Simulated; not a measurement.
The complex Cu vacancy + H interstitial in fcc Cu (the Cu site; off centre in the vacancy) and its isolated parts, neutral cells.

Computed with PBE, PAW (plane waves to 420 eV). Cell and caveats: 32-site cell; 6×6×6 shifted k-points; no Hubbard U; finite-size errors of tenths of an eV; the relaxation kept the symmetry of the starting site.

```csv
defect,charge,"E_f, elements as references (eV)"
Cu vacancy,0,1.11
H interstitial,0,0.46
Cu vacancy + H interstitial,0,1.28
```

Binding energy, the parts less the complex: 1.11 + 0.46 − (1.28) = 0.29 eV, bound.
